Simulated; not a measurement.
Here is the system:

```
CsPbBr3
1.0
    6.15632     0.00000     0.00000
    0.00000     6.15632     0.00000
    0.00000     0.00000     5.80957
Cs Pb Br
1 1 3
Direct
  0.00000   0.00000   0.00000
  0.50000   0.50000   0.50000
  0.50000   0.50000   0.00000
  0.00000   0.50000   0.50000
  0.50000   0.00000   0.50000
```

These are PBEsol with spin-orbit coupling, rigid bands (plane waves, PAW) values and carry that method's errors. Condition of this run: biaxial stress xx = yy = -2 GPa (compression positive) (the target of the relaxation). Geometry: cell and atoms relaxed with PBEsol, then loaded as said. This is the five-atom perovskite cell without octahedral tilts (the high-temperature cubic phase, here strained), not the tilted orthorhombic phase found at room temperature; 300 K enters only through the carriers' occupations.

Task: What conductivity effective mass do dilute electrons have at 300 K?

Result: 0.136 (x), 0.136 (y), 0.121 (z) mₑ.

Task: Predict the hole conductivity mass (n e² τ/σ) at 300 K, by direction if it differs.

Result: 0.168 (x), 0.168 (y), 0.099 (z) mₑ.

Task: And the band gap?

Result: 0.48 eV at this level; semilocal functionals usually fall short of the measured gap.

Rigid bands, one relaxation time for all states, no polarons.
